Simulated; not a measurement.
hypothetical Cmcm AlCrB with two functionals, uniaxial stress, 0.5 GPa tension along x

The reference is AlCrB (space group Cmcm, No. 63; a = 3.001 Å, b = 13.897 Å, c = 2.967 Å; non-magnetic; a hypothetical phase, not in the database extracts checked). Axes: x, y, z lie along a, b, c of the conventional cell.

(Cell as relaxed with PBE.)

Levels (PAW): PBE (420 eV, without spin-orbit coupling); PBEsol (420 eV, scalar-relativistic without spin-orbit coupling).

Each level relaxes its own structure.

```tsv
base	PBE	PBEsol
volume per atom	10.31 Å³	10.08 Å³
band gap	zero	zero
```

Modification: uniaxial stress, 0.5 GPa tension along x, with the cell and atoms free to relax against it.

| quantity | PBE | PBEsol |
|---|---|---|
| shortest interatomic distance | 3.276 bohr | ? |

**Question.** What does PBEsol give?

**Answer.** 
- shortest interatomic distance, PBEsol: 3.262 bohr

PBE's shortest interatomic distance lies 0.0146 bohr above PBEsol's (0.4 %). Neither level is exact; PBEsol is the comparison here, not a measurement.

Without a gap, meshes like the base's 12×12×12 leave anisotropic stresses uncertain by several tenths of a GPa, and small strain energies with them. Load acts through the strain it causes; cell and atoms are relaxed under it. Stability under load was not tested beyond the relaxation. Starting moments died away, wholly or in part, for the base; another magnetic solution may exist. The final runs are not spin-polarised.
